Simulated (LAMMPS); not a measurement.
Consider a free wire of Si (diamond structure), 30 Å across, axis along [110] of the conventional cell, 1048 atoms, heated at 2.5e+12 K/s in molecular dynamics.

Method: classical MD, pair style meam/spline, file Si_1.meam.spline (LAMMPS).

```tsv
T (K)	potential energy (eV/atom)
506.1	-4.3066
556.7	-4.2999
607.3	-4.2931
657.9	-4.2870
708.5	-4.2804
759.1	-4.2743
809.8	-4.2658
860.4	-4.2585
911.0	-4.2522
961.6	-4.2452
1012	-4.2385
1063	-4.2307
1113	-4.2244
1164	-4.2165
1215	-4.2087
1265	-4.1991
1316	-4.1918
1366	-4.1805
1417	-4.1624
1468	-4.0643
1518	-3.9808
1569	-3.9734
1620	-3.9634
```

Problem. From these data, give the melting temperature on heating, and the largest step of potential energy between neighbouring rows beyond the harmonic rise (3/2 k_B per atom and kelvin).

Solution. Melting shows as the steepest step of the energy. melting temperature on heating: about 1440 K (steps of 51 K); largest step of potential energy beyond the harmonic rise: 0.092 eV/atom. Melting spreads over two intervals, from 1417 to 1518 K, so this single step is only part of the energy of melting and depends on the spacing of the rows.
